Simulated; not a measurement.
For wurtzite MgSe (model structure), LDA (PAW) gives:

```
Item                  Result
-------------------  -------
lattice parameter a  4.172 Å
c axis length        6.715 Å
```

What does r²SCAN+rVV10 (plane waves, PAW) give for the same quantities?


- lattice constant a: 4.205 Å (grows by 0.8 %)
- lattice parameter c: 6.802 Å (goes up by 1.3 %)

Changes are worked out from the printed values.

Unless a cell is named, each level is at its own relaxed cell (LDA 25.30, r²SCAN+rVV10 26.04 Å³/atom).

The program's density-functional and Hartree–Fock values are scalar-relativistic unless marked +SOC, with PAW data made under PBE.

A model structure was made by putting elements into a prototype or built by hand; it is no filed structure, need not be a known phase, and can be a saddle point held by its symmetry.
